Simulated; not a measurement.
For SiO₂ (seifertite, the high-pressure α-PbO₂-type phase, Pbcn, No. 60; cell taken from a computed entry and relaxed at zero pressure), PBEsol (plane waves, PAW) gives:

high-frequency dielectric constant: 3.55
Voigt–Reuss–Hill shear modulus: 221 GPa

**Question.** What does r²SCAN (plane waves, PAW) give for the same quantities?

**Answer.** 
- high-frequency dielectric constant: 3.32 (shrinks by 6.5 %)
- Voigt–Reuss–Hill shear modulus: 237 GPa (rises by 7.2 %)

Changes are worked out from the printed values.

Unless a cell is named, each level is at its own relaxed cell (PBEsol 7.71, r²SCAN 7.65 Å³/atom).

Caveats: the relaxation kept the start's symmetry, but the relaxed cell has no imaginary phonons at Γ and is mechanically stable (PBEsol, r²SCAN). The program's density-functional and Hartree–Fock values are scalar-relativistic unless marked +SOC, with PAW data made under PBE.
